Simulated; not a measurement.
The parent structure is CsPbBr$_{3}$ in the cubic perovskite structure (space group Pm-3m, No. 221; a = 5.8721 Å). Axes: x, y, z lie along the cube axes.

Calculations: Kohn–Sham DFT with the PBEsol functional, run with PAW and 420 eV plane waves, no spin-orbit coupling.

Base values:

| Quantity | Value |
|---|---|
| Shortest interatomic distance | 2.936 Å |

It is then changed as follows: biaxial strain +1.50 %, plane normal [111], relaxed out of plane (Cartesian); in-plane vectors clamped, the third vector and the atoms free.

Question: What happens to the shortest interatomic distance, energy relative to the base and electron mass?

Answer: The shortest interatomic distance rises by 0.009 Å, from 2.936 Å to 2.945 Å; the energy rises by 1.1 meV/atom; the electron mass amounts to 0.14 mₑ out of plane, 0.25 mₑ in plane (at R).

Without spin-orbit coupling, the conduction-band edge of the cubic parent is a threefold Pb p level at R, which the strain splits. Spin-orbit coupling splits this level far more strongly and lowers the gap, so the electron masses and their anisotropy given here hold only for the scalar-relativistic bands. The levels and masses belong to the bands next to the band gap. Effective masses come from finite differences of ±0.01 Å⁻¹. Whether these cells are dynamically stable was not tested. Many cubic perovskites are stable only at high temperature; tilts and polar distortions were not tested. This is not the structure that CsPbBr3 has at room temperature and ambient pressure.
